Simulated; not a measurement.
Substrate model: Si(100) 2x1 dimer surface, one row of 4 dimers, 5 layers, bottom layer H-capped and fixed, every top atom capped by H; cell 7.7 x 15.3 Å; one H replaced by OH; about 5 Å thick over the host's atoms, 24 atoms held; the lower dihydride is canted and the layers over it are shifted sideways by a few tenths of an Å, alike in all states. All values below come from PBE-D3(BJ) (plane waves to 420 eV, PAW). Sampling: 2x1x1 k points. The slab states were run without spin polarisation. A thicker slab, a larger cell or a denser mesh can move such energies by a tenth of an eV or more. No zero-point or entropy terms are included. Each state was relaxed from one prepared geometry.

End state of this step: TMA, bound to one O-H group, takes the H of a neighbouring group, which it binds too. Atoms near the product:

```
atom     x (Å)   y (Å)   z (Å)
------  ------  ------  ------
Si(0)    1.672   0.637   7.602
Si(1)    1.653   4.496   7.585
Si(2)   -3.594   0.640   7.606
Si(3)   -3.615   4.499   7.578
Si(4)    1.058   2.559   6.391
Si(6)   -2.975   2.562   6.397
H(28)   -3.065   0.608   9.010
H(29)    1.143   0.611   9.007
H(30)    1.154   4.472   9.000
H(31)   -3.072   4.552   8.981
H(60)   -0.332   3.198  10.783
Al(a0)  -0.506   8.412   9.601
C(a1)   -0.494   6.762  10.687
H(a2)   -0.613   5.849  10.083
H(a3)    0.474   6.665  11.201
H(a4)   -1.273   6.756  11.466
C(a5)   -0.692  10.245  10.270
H(a6)   -1.488  10.292  11.029
H(a7)    0.241  10.603  10.728
H(a8)   -0.955  10.958   9.476
C(a9)   -1.044   2.510  10.315
H(a10)  -0.795   1.479  10.587
H(a11)  -2.060   2.745  10.651
H(a12)  -0.990   2.618   9.225
```

Problem. What energy does it take to move CH4 into the gas, one a cell, with the surface relaxed behind it, and what are its closest contacts before it leaves?

Solution. 0.17 eV. Its closest contacts to the rest of the cell: H(a10)...H(29) 2.65 Å, H(60)...H(30) 2.65 Å, H(a11)...H(31) 2.66 Å.

Here TMA is trimethylaluminium monomer, Al(CH3)3.
